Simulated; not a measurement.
(Zn,Cd,Mg)Se: Cd₃Mg₄ZnSe₈

A 16-atom cell of (Zn,Cd,Mg)Se started in the zinc blende structure, site fractions Zn 0.125, Cd 0.375, Mg 0.500, short-range order -0.12 among the nearest mixed sites (0 is random, a negative value favours unlike neighbours), space group Cm at the end.

The mixing enthalpy is taken against the end members in the zinc blende type (which need not be the stable form of CdSe and MgSe), relaxed in the same cell and mesh.

Method: PBE (plane waves to 420 eV, PAW). Spin–orbit coupling is left out; PBE gaps are too small against experiment. Its k-point mesh 4×4×4, Fermi–Dirac width 0.01 eV.

The volume per atom is 27.52 Å³ and the Mg–Se bonds (within 1.22 times the sum of covalent radii) is 2.601 Å on average, from 2.573 to 2.628 (16). The Cd–Se bonds (within 1.22 times the sum of covalent radii) comes out as 2.663 Å on average, from 2.650 to 2.680 (12), the Se–Zn bonds (within 1.22 times the sum of covalent radii) is 2.530 Å on average, from 2.524 to 2.535 (4) and the mixing enthalpy per site of the mixed sublattice is 22 meV. The departure of the mean lattice parameter from Vegard's line is under 0.15 %, inside the noise of the relaxations. The PBE gap over the mesh and listed points off it is 1.37 eV.

```
CELL_PARAMETERS angstrom
      0.00000     6.03918     6.03918
      6.04154     0.00459     6.03459
      6.04358     6.03663     0.00255
ATOMIC_POSITIONS crystal
  Mg 0.99916 0.99842 0.00325
  Cd 0.99953 0.00047 0.49769
  Mg 0.99871 0.50034 0.00153
  Cd 0.99983 0.50198 0.49836
  Zn 0.50007 0.99812 0.00175
  Cd 0.50230 0.00047 0.49769
  Mg 0.49943 0.50034 0.00153
  Mg 0.50054 0.50143 0.49749
  Se 0.13729 0.12467 0.11341
  Se 0.12203 0.12181 0.63412
  Se 0.12803 0.62744 0.11650
  Se 0.13086 0.61898 0.63099
  Se 0.62463 0.12467 0.11341
  Se 0.61634 0.12759 0.63972
  Se 0.62208 0.63428 0.12155
  Se 0.61917 0.61898 0.63099
```
